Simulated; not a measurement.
## A computed series for V2N: response to strain

Take V2N (space group P-31m, No. 162; a cell from a computed database, its experimental status unchecked) as the base.

```xyz
9
Lattice="4.8501 0.0000 0.0000 -2.4250 4.2003 0.0000 0.0000 0.0000 4.4903" Properties=species:S:1:pos:R:3 pbc="T T T"
V      3.2223     0.0000     3.3807
V      1.6278     0.0000     1.1095
V     -1.6112     2.7906     3.3807
V     -0.8139     1.4097     1.1095
V      0.8139     1.4097     3.3807
V      1.6112     2.7906     1.1095
N      0.0000     0.0000     0.0000
N      0.0000     2.8002     2.2451
N      2.4250     1.4001     2.2451
```

Cartesian axes are those of the cell as printed.

Strains are applied to the cell and any free atomic positions relax; under stress the whole cell relaxes.

Calculations: PBEsol (PAW, no spin-orbit coupling).

Notes on the quantities. energy relative to the base: free energy F.

```json
[
 {"case": "base", "energy relative to the base": "0 meV/atom", "volume per atom": "10.16 Å³"},
 {"case": "uniaxial strain ε_zz = +1.97 %", "energy relative to the base": "[?]", "volume per atom": "10.36 Å³"},
 {"case": "uniaxial stress, 0.5 GPa compression along x", "energy relative to the base": "0.0 meV/atom", "volume per atom": "10.16 Å³"},
 {"case": "tensor shear ε_xz = −1.19 %", "energy relative to the base": "[?]", "volume per atom": "10.16 Å³"}
]
```

Question: Some entries are withheld; estimate them.

Answer: 
- uniaxial strain ε_zz = +1.97 %, energy relative to the base: +5.7 meV/atom
- tensor shear ε_xz = −1.19 %, energy relative to the base: +3.0 meV/atom

Without a gap, meshes like the base's 11×11×10 leave anisotropic stresses uncertain by several tenths of a GPa, and small strain energies with them. Stability under load was not tested beyond the relaxation. Seeded moments were not kept for the base. All final runs are without spin polarisation. An odd electron count without spin: V2N.
